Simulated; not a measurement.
A (0001) superlattice of 10 layers of CdS and 6 of CdSe (both in the wurtzite type), in-plane lattice that of CdS; the cell holds Cd16S10Se6. The layers are 34.1 Å (CdS) and 22.2 Å (CdSe) thick, and the averaged potential energy of an electron has a slope of +1.0 MV/cm × e in CdS.

These are PBE (plane waves to 420 eV, PAW) values and carry that method's errors. Spin–orbit coupling is left out. Its k-point mesh 9×9×1, Fermi–Dirac width 0.01 eV.

### Question
What slope does periodicity ask of CdSe, and what drop builds up across CdS?

### Answer
The potential must return over a period, so the slope in CdSe is −(+1.0) × 34.1 / 22.2 = -1.5 MV/cm × e if the steps at the two interfaces cancel; the supercell shows -1.5. The drop across CdS is 0.33 eV.
